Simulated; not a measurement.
A geometry from early in the relaxation of the (110) surface of germanium, Ga on one of 2 atoms under the surface, no caps (bottom of the slab: built like the top, H on every dangling bond, free).

```yaml
crystal:
  lattice:
    - [4.07294, 0.00000, 0.00000]
    - [0.00000, 5.76000, 0.00000]
    - [0.00000, 0.00000, 30.00000]
  atoms:
    - { symbol: Ge, position: [0.00000, 0.99443, 0.31973] }
    - { symbol: Ge, position: [0.50000, 0.75592, 0.31970] }
    - { symbol: Ge, position: [0.50000, 0.49958, 0.38585] }
    - { symbol: Ge, position: [0.00000, 0.25072, 0.38591] }
    - { symbol: Ge, position: [0.00000, 0.99947, 0.45348] }
    - { symbol: Ge, position: [0.50000, 0.75034, 0.45344] }
    - { symbol: Ge, position: [0.50000, 0.50000, 0.52136] }
    - { symbol: Ge, position: [0.00000, 0.25000, 0.52136] }
    - { symbol: Ge, position: [0.00000, 0.99585, 0.58909] }
    - { symbol: Ge, position: [0.50000, 0.74670, 0.59008] }
    - { symbol: Ga, position: [0.50000, 0.48631, 0.65682] }
    - { symbol: Ge, position: [0.00000, 0.23599, 0.65810] }
    - { symbol: Ge, position: [0.00000, 0.98183, 0.72462] }
    - { symbol: Ge, position: [0.50000, 0.75397, 0.72252] }
    - { symbol: H, position: [0.00000, 0.15140, 0.27735] }
    - { symbol: H, position: [0.50000, 0.59919, 0.27729] }
```

Set-up: 16 atoms, 13.5 Å thick at the start with caps and adatoms (thin: gaps and levels are the slab's own); mesh 7x5x1; 0.025 eV smearing; dipole correction on; one frame; held to the start's symmetry, so lower structures may exist; spin-polarised, no spin-orbit, no U.

### Question
Which of the free atoms feel forces over three tenths of the largest in PBE, and what are they? Held atoms (counted from 1): 7, 8.

### Answer


```json
[
 {"atom": "Ge14", "Fx (eV/Å)": "0.00", "Fy": "0.03", "Fz": "-0.20"},
 {"atom": "Ge1", "Fx (eV/Å)": "0.00", "Fy": "0.16", "Fz": "-0.04"},
 {"atom": "Ge2", "Fx (eV/Å)": "0.00", "Fy": "-0.16", "Fz": "-0.04"},
 {"atom": "Ge13", "Fx (eV/Å)": "0.00", "Fy": "0.05", "Fz": "0.12"},
 {"atom": "Ga11", "Fx (eV/Å)": "0.00", "Fy": "-0.11", "Fz": "0.03"}
]
```
